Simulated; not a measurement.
Abridged output:

```
Relaxation: its limit of steps is 50 (relax.max_steps)
Pseudopotential: Al, paw, valence charge 3
Crystal: 1 atoms, lattice volume = 15.783 Å³
Basis set: ecut = 420 eV, 325 PW (Γ), exchange–correlation on 40×40×40 points (8 copies of the dense FFT grid, shifted against one another)
Bands: 6, of which v1, the nominal top of the filled ones, is band 2 counted from 1 (1 counted from 0)
Symmetry: 2 space group operations
k-points: 4004 of 8000
Functional: x = pbe(κ = 0.804, μ = 0.2195149727645171), c = pbe(β = 0.06672455060314922)
SCF iter   1: F=—  HF=-537.494727 eV  |F-HF|=—  |Δ(HF+E_count)|=         —  Δρ=5.94e-4  dr2=2.71e-5  ethr=1.77e-3  ⟨swp⟩=4.7  Hψ=210145  notcnv=0
SCF iter   2: F=—  HF=-537.494757 eV  |F-HF|=—  |Δ(HF+E_count)|=   2.95e-5  Δρ=2.95e-4  dr2=5.95e-6  ethr=9.03e-7  ⟨swp⟩=2.1  Hψ=60719  notcnv=0  defer=61
SCF 1 converged in 6 iterations: F = -537.494766 eV  dr2 = 1.30e-14
relax step   1: F+E_penalty+E_count = -537.49476612 eV  Δ(F+E_penalty+E_count) = +0.000e0 eV  max|allowed force component| = 0.000e0 eV/Å  Δτ_max = 0.0000 Å  (6 SCF iters, accepted)
SCF converged after 6 iterations
Free energy (F): -537.494766 eV
Internal energy: -537.491532 eV  (E = F + TS)
E sigma→0 (E₀):  -537.493149 eV
Entropy (-TS):   -0.003234 eV (-3.234 meV/atom)
Fermi energy:    8.443662 eV
--- Forces (eV/Å), atoms counted from 1 ---
  atom   1  Al     0.00000000     0.00000000     0.00000000
--- Stress (GPa, compression-positive) ---
        4.047148      -0.203633       0.861947
       -0.203633       3.610352       0.231131
        0.861947       0.231131       3.734397
  P = ⅓ Tr σ = 3.7973 GPa (37.973 kbar)
--- Relaxed structure (1 steps of the walk, 1 accepted, 0 SCFs on fresh bases) ---
  atoms:
    - { symbol: Al, position: [0.0, 0.0, 0.0] }
```

### Question
What was computed, and what are the main results?

### Answer
Al, 1 atom in the cell, with PBE (plane waves to 420 eV, PAW, no spin-orbit coupling). The last SCF converged to F = -537.494766 eV, or -537.4948 eV per atom, at a pressure of 3.80 GPa. The total energy compares only with runs of the same code, potentials and settings.

Without a gap, meshes like the base's 20×20×20 leave anisotropic stresses uncertain by several tenths of a GPa, and small strain energies with them. The cells carry an imposed strain or load. No phonon test of stability was made. The cell was made from Al in the fcc (Cu type) structure (space group Fm-3m, No. 225) by this change: strain tensor (xx, yy, zz, yz, xz, xy) = (−1.95, −1.66, −0.73, −0.29, −1.01, +0.20) %.

Keys are those of the program.
